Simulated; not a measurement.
Start of a relaxation of GaS on ZrS2 (ZrS2 octahedral (1T); layers strained to one cell):

```xyz
7
Lattice="3.6489 0.0000 0.0000 -1.8245 3.1601 0.0000 0.0000 0.0000 28.6400" Properties=species:S:1:pos:R:3 pbc="T T T"
S      1.8245     1.0534     9.0000
Zr     0.0000     0.0000    10.4500
S      0.0000     2.1067    11.9000
S      0.0000     2.1067    15.0000
Ga     0.0000     0.0000    16.0900
Ga     0.0000     0.0000    18.5500
S      0.0000     2.1067    19.6400
```

The numbers are results of PBE+D3(BJ) (plane waves to 420 eV, PAW), not measurements. Scalar-relativistic, without spin–orbit coupling. Its k-point mesh 9×9×1, Fermi–Dirac width 0.01 eV. A dipole correction is on.

Held fixed: the whole cell; free forces relaxed under 0.012 eV/Å.

Q: What does it relax into, and how much energy is released?

A: The energy falls by 0.055 eV, and the end has space group P3m1, which the start had and the run cannot lower; the largest move of an atom within the cell is 0.223 Å (S1).

```xyz
7
Lattice="3.6489 0.0000 0.0000 -1.8245 3.1601 0.0000 0.0000 0.0000 28.6400" Properties=species:S:1:pos:R:3 pbc="T T T"
S      1.8245     1.0534     8.7766
Zr     0.0000     0.0000    10.2351
S      0.0000     2.1067    11.6898
S      0.0000     2.1067    15.1934
Ga     0.0000     0.0000    16.2554
Ga     0.0000     0.0000    18.7076
S      0.0000     2.1067    19.7721
```
